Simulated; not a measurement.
How far PBE and r2SCAN part for Sn, pressure −2 GPa

Start from Sn (space group I4_1/amd, No. 141; a = 5.947 Å, c = 3.212 Å).

(Cell as relaxed with PBE.)

Levels (PAW, earlier PAW set): PBE (420 eV, no spin-orbit coupling); r2SCAN (500 eV, no spin-orbit coupling).

Each level relaxes its own structure.

| base | PBE | r2SCAN |
|---|---|---|
| volume per atom | 28.40 Å³ | 27.60 Å³ |
| lattice parameter a | 5.947 Å | 5.888 Å |
| band gap | zero | zero |

One thing is altered: hydrostatic tension (pressure −2 GPa).

```json
[
 {"quantity": "shortest interatomic distance", "PBE": "3.128 Å", "r2SCAN": "___"},
 {"quantity": "c/a ratio", "PBE": "0.541", "r2SCAN": "___"},
 {"quantity": "band gap", "PBE": "zero", "r2SCAN": "___"}
]
```

Problem. What does r2SCAN give?

Solution. 
- shortest interatomic distance, r2SCAN: 3.088 Å
- c/a ratio, r2SCAN: 0.543
- band gap, r2SCAN: zero

PBE's shortest interatomic distance lies 0.040 Å above r2SCAN's (1.3 %); PBE's c/a ratio lies 0.0025 below r2SCAN's; the two agree on the band gap. Neither level is exact; r2SCAN is the comparison here, not a measurement.

Load acts through the strain it causes; cell and atoms are relaxed under it. No phonon test of stability was made.
